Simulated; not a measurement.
## CdIn2Te4: band gap against strain

CdIn2Te4 (I-4, 34.475 Å³/atom and stress up to 0.01 GPa in the relaxed cell, c along z) under an equal strain ε in the (001) plane with the normal axis free, as in a coherent film. PBEsol in a plane-wave DFT program (PAW, default set), 420 eV, 8×8×8 Γ-centred mesh, Fermi-Dirac smearing 0.05 eV; ions are relaxed, or left where forces stay under 0.02 eV/Å, within the symmetry of each cell. Gaps are the smallest over the k-mesh and a band path, without spin-orbit coupling; in all rows the valence edge lies at Γ and the conduction edge at Γ.

Here s stands for strain and Eg for gap.

```
strain (%)  gap (eV)
----------  --------
-3.00              ?
-2.25          0.708
-1.50          0.743
-0.75          0.775
0.00           0.804
```

Task: Using a straight line, estimate the missing Eg at s = -3.00 from the other rows, showing the fit.

Result: Means: s -1.1250, Eg 0.7575. About the means, the sum of products is 0.12000 and the sum of squares of s is 2.8125; the slope is their ratio. Least squares gives Eg = 0.8055 + 0.04267·s. Residuals (row less fit): -0.0015, 0.0015, 0.0015, -0.0015; standard error 0.0021 (degrees of freedom: 2). Over these rows the gap moves by 4.3 ± 0.1 eV per unit strain. At the withheld row, Eg = 0.8055 + 0.04267 × (-3.00) = 0.6775 eV. The calculation gives 0.670 eV, 0.0075 eV below the prediction (5.6 % of the range of Eg in the table). The row lies outside the fitted rows, so this is an extrapolation. From the scatter of the fitted rows alone, a prediction at this place has a standard error of 0.0034 eV, so the miss is 2.2 times that.

The start is a measured cell from the literature; how it stands against other phases or cation orders wasn't checked. Spin-orbit coupling is left out, which can shift this property for Cd(InTe2)2. Rows are the converged runs of the series near zero and its far end; series whose fitted rows scatter by over a few per cent of the range, as at a crossing or softening among them, aren't shown in this form, nor equations of state whose B0' disagrees with the runs' pressures. Most that stay on the fit to the last digits aren't either.
